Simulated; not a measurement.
```
LiBr
1.0
    4.08982     0.00000     0.00000
    2.04491     3.54189     0.00000
    2.04491    -1.18063     3.10222
Br Li
1 1
Direct
  0.00000   0.00000   0.00000
  0.00000   0.50000   0.50000
```

No spin polarisation.

Computed with PBE (PAW; 420 eV plane waves; no spin-orbit coupling). Settings: 10×10×10 k-points, 0.05 eV Fermi–Dirac smearing.

Predict the pressure and valence-band top at Γ.

The pressure (mean of the normal stresses, compression positive) comes out as -1.53 GPa and the valence-band top at Γ (three highest levels, from the VBM) comes out as 0.00, -0.37, -0.37 eV.

The levels and masses belong to the bands next to the band gap. The cells carry an imposed strain or load. Whether these cells are dynamically stable was not tested. The cell was made from LiBr in the rock salt structure (space group Fm-3m, No. 225) by this change: biaxial strain +4.95 %, plane normal [111], relaxed out of plane.
